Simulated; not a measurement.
Start from PbI$_{2}$ in the CdI2 type structure (space group P-3m1, No. 164; a = 4.560 Å, c = 7.054 Å).

Modification: a hydrostatic pressure of 4.5 GPa.

Levels (PAW): r2SCAN+rVV10 (500 eV, no SOC); HSE06+SOC (420 eV, spin-orbit coupling included).

The geometry is relaxed with r2SCAN+rVV10.

| Property | Value |
|---|---|
| r2SCAN+rVV10 lowest conduction level above the VBM at special points | A 2.28 eV; L 2.32 eV; M 2.46 eV; Γ 2.64 eV |

Problem. What does HSE06+SOC give at this geometry for the lowest conduction level above the VBM at special points?

Solution. The lowest conduction level above the VBM at special points becomes A 1.60 eV; L 2.29 eV; M 2.21 eV; Γ 1.94 eV (r2SCAN+rVV10: A 2.28 eV; L 2.32 eV; M 2.46 eV; Γ 2.64 eV).

Single points use the geometry relaxed with r2SCAN+rVV10. Their cutoffs differ, which shifts pressures a little. HSE06 was sampled on its mesh, a few special points and the semilocal edge points, so its gap is an upper bound. The spin-orbit shifts are approximate. The levels and masses belong to the bands next to the band gap. Load acts through the strain it causes; cell and atoms are relaxed under it. Stability against distortions was not tested.
